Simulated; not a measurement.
Response to strain in ZnS

Consider ZnS in the zinc blende structure (space group F-43m, No. 216; a = 5.297 Å). Axes: x, y, z lie along the cube axes.

Strains are applied to the cell and any free atomic positions relax.

All numbers come from LDA, no spin-orbit coupling.

Candidates:
(a) uniaxial strain ε_zz = −2.00 %
(b) uniaxial strain ε_zz = −1.00 %
(c) uniaxial strain ε_zz = −1.50 %
(d) uniaxial strain ε_zz = +3.00 %
(e) uniaxial strain ε_zz = +2.50 %

Notes on the quantities. energy relative to the base: free energy F.

Task: Order them by energy relative to the base, lowest first.

Result: (b) uniaxial strain ε_zz = −1.00 % (+0.7 meV/atom), (c) uniaxial strain ε_zz = −1.50 % (+1.5 meV/atom), (a) uniaxial strain ε_zz = −2.00 % (+2.7 meV/atom), (e) uniaxial strain ε_zz = +2.50 % (+4.2 meV/atom), (d) uniaxial strain ε_zz = +3.00 % (+6.0 meV/atom)

No phonon test of stability was made.
